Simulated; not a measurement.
The reference is Ge in the diamond structure (space group Fd-3m, No. 227; a = 5.700 Å).

Structures relaxed with PBE-D3(BJ), scalar-relativistic without spin-orbit coupling.

Base:

Simulated powder pattern, Cu Kα, λ = 1.54184 Å (kinematic, ideal powder, no thermal factors, no anomalous dispersion; the 8 strongest lines at most, above 2 %, up to 2θ = 90°):

```
2θ (°)  I/Imax (%)    hkl
------  ----------  -----
27.10          100  (111)
44.98           75  (220)
53.30           45  (311)
65.50           12  (400)
72.25           18  (331)
82.99           24  (422)
89.30           14  (511)
```

After one change:

Simulated powder pattern, Cu Kα, λ = 1.54184 Å (kinematic, ideal powder, no thermal factors, no anomalous dispersion; the 12 strongest lines at most, above 2 %, up to 2θ = 90°):

```json
[
 {"2θ (°)": "26.78", "I/Imax (%)": "100"},
 {"2θ (°)": "44.44", "I/Imax (%)": "75"},
 {"2θ (°)": "52.65", "I/Imax (%)": "46"},
 {"2θ (°)": "64.66", "I/Imax (%)": "12"},
 {"2θ (°)": "71.29", "I/Imax (%)": "18"},
 {"2θ (°)": "81.84", "I/Imax (%)": "24"},
 {"2θ (°)": "88.01", "I/Imax (%)": "14"}
]
```

Task: What was done to the base?
(A) P = 1.5 GPa
(B) P = −2 GPa
(C) P = 10 GPa
(D) P = 7.5 GPa

Result: B, P = −2 GPa. Its volume per atom is 23.96 Å³ against 23.15 Å³, and its space group is Fd-3m (No. 227).

Relaxations keep the symmetry of their start, so a distortion to a lower symmetry or another phase is not found. The base started in C2/m and relaxed to Fd-3m at this level.
